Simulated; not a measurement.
Base system: K2S in the anti-fluorite structure (space group Fm-3m, No. 225).

```
CELL_PARAMETERS angstrom
      0.00000     3.73098     3.73098
      3.73098     0.00000     3.73098
      3.73098     3.73098     0.00000
ATOMIC_POSITIONS crystal
  K  0.25000 0.25000 0.25000
  K  0.75000 0.75000 0.75000
  S  0.00000 0.00000 0.00000
```

Cartesian axes are those of the cell as printed.

The values are results of PBE (PAW, spin-orbit coupling left out), not measurements.

Strains are applied to the cell and any free atomic positions relax.

One change was made to it. Results:

| quantity | base | after |
|---|---|---|
| band gap | 2.32 eV | 2.34 eV |
| smallest direct gap | 2.50 eV | 2.53 eV |

Q: What was done to the base?
A. uniaxial strain ε_zz = +0.50 %
B. uniaxial strain ε_zz = −1.00 %
C. uniaxial strain ε_zz = −3.00 %
D. uniaxial strain ε_zz = +1.50 %

A: B, uniaxial strain ε_zz = −1.00 %. For comparison, the smallest direct gap in the other runs: uniaxial strain ε_zz = +1.50 % gives 2.44 eV; uniaxial strain ε_zz = +0.50 % gives 2.48 eV; uniaxial strain ε_zz = −3.00 % gives 2.58 eV.

Stability against distortions was not tested.
